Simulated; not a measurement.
The reference is WS2 in the 2H-MoS2 type structure (space group P6_3/mmc, No. 194; layered, stacked along the Cartesian z axis).

```xyz
6
Lattice="3.1700 0.0000 0.0000 -1.5850 2.7453 0.0000 0.0000 0.0000 12.4918" Properties=species:S:1:pos:R:3 pbc="T T T"
W      0.0000     1.8302     3.1229
W      1.5850     0.9151     9.3688
S      0.0000     1.8302     7.8061
S      1.5850     0.9151     1.5602
S      1.5850     0.9151     4.6857
S      0.0000     1.8302    10.9316
```

Levels (PAW): r2SCAN+rVV10 (500 eV, spin-orbit coupling left out); HSE06 (420 eV, no spin-orbit coupling).

Its gap is 1.13 eV with r2SCAN+rVV10 and 1.57 eV with HSE06.

Now apply this change: the layers are restacked (one layer a cell, next layer not shifted, start P-6m2; a/√3 is a third of the long diagonal of a hexagonal layer's cell, and shifts in brackets are in units of the in-plane vectors) and relaxed.

With r2SCAN+rVV10 the gap becomes 1.49 eV.

### Question
If the HSE06 correction stayed the same, what would the HSE06 gap be, and what does the HSE06 run give?

### Answer
A rigid correction of +0.44 eV gives 1.93 eV. The HSE06 run gives 1.95 eV, so the two effects roughly add.

Single points use the geometry relaxed with r2SCAN+rVV10. HSE06 was sampled on its mesh, a few special points and the semilocal edge points, so its gap is an upper bound. With W present, leaving out spin-orbit coupling can change the band edges. Stability against distortions was not tested.
